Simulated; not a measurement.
# (Sc,Zr)Al3 alloys, Cu3Au (L1_2) type start, 32-atom cells

Cells and atoms relaxed. Order is of the mixed sites (0 random, negative unlike neighbours favoured); cells of high symmetry are ordered arrangements. Sheared cells and those that changed their type are left out. Enthalpies are against end members in the Cu3Au (L1_2) type type. The Cu3Au (L1_2) type type need not be the stable form of every end member, so that mixing against the stable forms can cost more.

These are PBE (plane waves to 420 eV, PAW) values and carry that method's errors. No spin–orbit coupling.

```json
[
 {"site fractions": "Sc 0.125, Zr 0.875", "space group": "Pm-3m", "order in the first shell": "-0.14", "volume (Å³/atom)": "17.30", "mixing enthalpy (meV a site of the first mixed sublattice)": "-5"},
 {"site fractions": "Sc 0.500, Zr 0.500", "space group": "P4_2/mmc", "order in the first shell": "0.00", "volume (Å³/atom)": "17.29", "mixing enthalpy (meV a site of the first mixed sublattice)": "-24"},
 {"site fractions": "Sc 0.875, Zr 0.125", "space group": "Pm-3m", "order in the first shell": "-0.14", "volume (Å³/atom)": "17.30", "mixing enthalpy (meV a site of the first mixed sublattice)": "-12"}
]
```
